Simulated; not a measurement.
**By hand: energy of one form of H4C5 over another**

This concerns the energy of one form of H4C5 over another. Both are molecular crystals of naphthalene, C10H8, in different packings. The value is E(A) − E(B), in meV per atom.

A: H4C5 (P-1), 18 atoms in the cell; this is a structure built by hand that this text hasn't matched to a measured one.
```yaml
crystal:
  lattice:
    - [4.57309, -0.12548, 0.14368]
    - [1.01381, 5.79207, 0.33340]
    - [0.34273, 2.40446, 6.75524]
  atoms:
    - { symbol: C, position: [0.25874, 0.81516, 0.33742] }
    - { symbol: C, position: [0.32605, 0.06185, 0.24284] }
    - { symbol: C, position: [0.21640, 0.21311, 0.05434] }
    - { symbol: C, position: [0.03355, 0.12527, 0.95225] }
    - { symbol: C, position: [0.91619, 0.27667, 0.75831] }
    - { symbol: C, position: [0.74126, 0.18484, 0.66258] }
    - { symbol: C, position: [0.67395, 0.93815, 0.75716] }
    - { symbol: C, position: [0.78360, 0.78689, 0.94566] }
    - { symbol: C, position: [0.96645, 0.87473, 0.04775] }
    - { symbol: C, position: [0.08381, 0.72333, 0.24169] }
    - { symbol: H, position: [0.34878, 0.69632, 0.48599] }
    - { symbol: H, position: [0.46979, 0.13052, 0.31817] }
    - { symbol: H, position: [0.27048, 0.40252, 0.98010] }
    - { symbol: H, position: [0.96569, 0.46775, 0.68674] }
    - { symbol: H, position: [0.65122, 0.30368, 0.51401] }
    - { symbol: H, position: [0.53021, 0.86948, 0.68183] }
    - { symbol: H, position: [0.72952, 0.59748, 0.01990] }
    - { symbol: H, position: [0.03431, 0.53225, 0.31326] }
```

B: H4C5 (P2₁/c), 36 atoms in the cell. Conventional cell: a = 7.8666 Å, b = 5.9014 Å, c = 8.0617 Å, α = γ = 90.00°, β = 114.66°.

The program with PAW potentials; structures come from PBE+D3(BJ) relaxations, nuclei static, no net charge. The program runs with its default PAW set. Other levels take these structures. The lattices are those relaxed with PBE+D3(BJ), so at other levels the solids can be strained. Larger cells are relaxed from a start prepared with the learned potential CHGNet, on a coarser mesh till forces fall under 0.03 eV/Å, which some starts already meet.

Total energies of the cells in eV, at zero smearing width. They compare only within one column; the weights balance every element.

```json
[
 {"cell": "A: H4C5 (P-1)", "atoms": "18", "weight": "+2", "r2SCAN+D4": "-2644.93356"},
 {"cell": "B: H4C5 (P2₁/c)", "atoms": "36", "weight": "−1", "r2SCAN+D4": "-5290.14088"}
]
```

r2SCAN+D4: 2 × (-2644.93356) − (-5290.14088) = 0.274 eV; dividing by 36 atoms gives 8 meV/atom.

What follows from the r2SCAN+D4 value: Against the thermal energy at 300 K, k_BT = 25.9 meV, the difference of 7.6 meV per atom is 0.29 k_BT. But whole molecules pack in these crystals, not single atoms: the 0.274 eV above is for two molecules of 18 atoms each, so per molecule the difference is well above k_BT.
